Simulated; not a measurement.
The parent structure is GaAs in the zinc blende structure (space group F-43m, No. 216; a = 5.659 Å). Axes: x, y, z lie along the cube axes.

Structures relaxed with PBEsol, no spin-orbit coupling.

Base:

Simulated powder pattern, Mo Kα, λ = 0.71073 Å (kinematic, ideal powder, no thermal factors, no anomalous dispersion; the 8 strongest lines at most, above 2 %, up to 2θ = 40°):

```csv
2θ (°),I/Imax (%),hkl
12.49,100,(111)
20.46,82,(220)
24.04,52,(311)
29.10,14,(400)
31.77,22,(331)
35.83,29,(422)
38.09,15,(511)
```

The change: biaxial strain −0.42 %, plane normal [111], relaxed out of plane (Cartesian); in-plane vectors clamped, the third vector and the atoms free.

After the change:

Simulated powder pattern, Mo Kα, λ = 0.71073 Å (kinematic, ideal powder, no thermal factors, no anomalous dispersion; the 8 strongest lines at most, above 2 %, up to 2θ = 40°):

```json
[
 {"2θ (°)": "12.46", "d (Å)": "3.274", "I/Imax (%)": "33", "hkl": "(111)"},
 {"2θ (°)": "12.53", "d (Å)": "3.256", "I/Imax (%)": "100", "hkl": "(1 -1 1)"},
 {"2θ (°)": "20.46", "d (Å)": "2.000", "I/Imax (%)": "55", "hkl": "(202)"},
 {"2θ (°)": "20.55", "d (Å)": "1.992", "I/Imax (%)": "54", "hkl": "(2 -2 0)"},
 {"2θ (°)": "24.03", "d (Å)": "1.707", "I/Imax (%)": "18", "hkl": "(311)"},
 {"2θ (°)": "24.10", "d (Å)": "1.702", "I/Imax (%)": "34", "hkl": "(3 -1 1)"},
 {"2θ (°)": "29.16", "d (Å)": "1.412", "I/Imax (%)": "19", "hkl": "(400)"},
 {"2θ (°)": "35.94", "d (Å)": "1.152", "I/Imax (%)": "19", "hkl": "(4 -2 2)"}
]
```

The indices refer to the base's conventional cell; one index is shown for lines that coincide. The space group is now R3m (No. 160).

Whether these cells are dynamically stable was not tested.
